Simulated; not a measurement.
The reference is Sn in the diamond structure (space group Fd-3m, No. 227).

```xyz
2
Lattice="0.0000 3.2705 3.2705 3.2705 0.0000 3.2705 3.2705 3.2705 0.0000" Properties=species:S:1:pos:R:3 pbc="T T T"
Sn     1.6352     1.6352     1.6352
Sn     0.0000     0.0000     0.0000
```

Cartesian axes are those of the cell as printed.

Calculations: PBEsol, PAW, 420 eV (spin-orbit coupling left out), earlier PAW set.

Before the change:

- Shortest interatomic distance: 2.832 Å

It is then changed as follows: a free-standing slab of 4 layers (8 atoms, 2 a layer) is cut normal to [110], with 15 Å of vacuum and the in-plane cell held at bulk. The atoms are relaxed from their bulk positions with the slab's symmetry kept, so the two atoms of each layer stay level: buckling and reconstruction of the faces are left out.

Task: Predict the new excess energy per area of both faces.

Result: The excess energy per area of both faces (slab less bulk energy over the cell's area: twice a surface energy) is 1.68 J/m² (uncertain by up to 0.04 J/m²).

Task: How does this affect the shortest interatomic distance?

Result: The shortest interatomic distance drops by 0.0075 Å (2.832 Å → 2.825 Å).

Task: What does the calculation give for the change of the spacing d23 from its bulk value of 2.313 Å after the change?

Result: The change of the spacing d23 from its bulk value of 2.313 Å comes out as +2.0 %.

Slab and bulk use different k-meshes, which limits the precision of the excess energy. No phonon test of stability was made.
